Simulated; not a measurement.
## Pt, response to strain

The parent structure is Pt in the fcc (Cu type) structure (space group Fm-3m, No. 225; a = 3.895 Å; relaxed with 0.1 eV smearing). Axes: x, y, z lie along the cube axes.

Strains are applied to the cell and any free atomic positions relax.

Method: plane-wave PAW DFT at the LDA level (unnamed code 420 eV), spin-orbit coupling left out.

Candidates:
(a) tensor shear ε_xy = +1.14 %
(b) tensor shear ε_xy = +0.29 %
(c) tensor shear ε_xy = +1.43 %
(d) tensor shear ε_xy = +2.00 %

Notes on the quantities. energy relative to the base: free energy F.

Task: Order them by energy relative to the base, lowest first.

Result: (b) tensor shear ε_xy = +0.29 % (+0.1 meV/atom), (a) tensor shear ε_xy = +1.14 % (+2.2 meV/atom), (c) tensor shear ε_xy = +1.43 % (+3.5 meV/atom), (d) tensor shear ε_xy = +2.00 % (+6.8 meV/atom)

Stability against distortions was not tested. The final runs are not spin-polarised.
